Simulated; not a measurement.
# AlN, response to strain

The parent structure is AlN in the wurtzite structure (space group P6_3mc, No. 186; a = 3.1138 Å, c = 4.9833 Å).

Strains are applied to the cell and any free atomic positions relax.

Calculations: PBEsol, spin-orbit coupling left out.

Notes on the quantities. energy relative to the base: free energy F.

```json
[
 {"case": "base", "band gap": "4.09 eV", "shortest interatomic distance": "1.891 Å", "energy relative to the base": "0 meV/atom"},
 {"case": "isotropic strain +0.60 %", "band gap": "?", "shortest interatomic distance": "1.903 Å", "energy relative to the base": "+2.1 meV/atom"},
 {"case": "isotropic strain +1.20 %", "band gap": "3.79 eV", "shortest interatomic distance": "1.915 Å", "energy relative to the base": "?"},
 {"case": "isotropic strain +1.80 %", "band gap": "3.64 eV", "shortest interatomic distance": "1.926 Å", "energy relative to the base": "+18 meV/atom"},
 {"case": "isotropic strain +2.40 %", "band gap": "3.50 eV", "shortest interatomic distance": "1.938 Å", "energy relative to the base": "?"},
 {"case": "isotropic strain +3.00 %", "band gap": "?", "shortest interatomic distance": "1.949 Å", "energy relative to the base": "+49 meV/atom"}
]
```

Problem. Fill in the withheld entries from the trend.

Solution. 
- isotropic strain +0.60 %, band gap: 3.94 eV
- isotropic strain +1.20 %, energy relative to the base: +8.2 meV/atom
- isotropic strain +2.40 %, energy relative to the base: +32 meV/atom
- isotropic strain +3.00 %, band gap: 3.36 eV

No phonon test of stability was made.
